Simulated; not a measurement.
Start from Mg2Si (space group Fm-3m, No. 225; a = 6.338 Å). Axes: x, y, z lie along the cube axes.

Level of theory: plane-wave PAW DFT at the r2SCAN level (unnamed code 500 eV), no spin-orbit coupling.

Base values:

| Item | Value |
|---|---|
| Valley order | X along ⟨100⟩ 0.45 eV; L along ⟨111⟩ 1.76 eV |
| Valence-band top at Γ | 0.00, 0.00, 0.00 eV |

One thing is altered: biaxial strain −2.74 %, plane normal [111], relaxed out of plane (Cartesian); in-plane vectors clamped, the third vector and the atoms free.

### Question
What does the calculation give for the valley order, valence-band top at Γ, energy relative to the base and out-of-plane strain after the change?

### Answer
The valley order (the lowest conduction-band minima on the path, energy above the VBM, named in the base's zone) becomes X along [010] 0.25 eV; L along [1-1-1] 1.72 eV (base: X along ⟨100⟩ 0.45 eV; L along ⟨111⟩ 1.76 eV); the valence-band top at Γ (three highest levels, from the VBM) goes from 0.00, 0.00, 0.00 eV to 0.00, 0.00, -0.26 eV; the energy grows by 15 meV/atom; the out-of-plane strain comes out as +1.16 %.

The levels and masses belong to the bands next to the band gap. Stability against distortions was not tested.
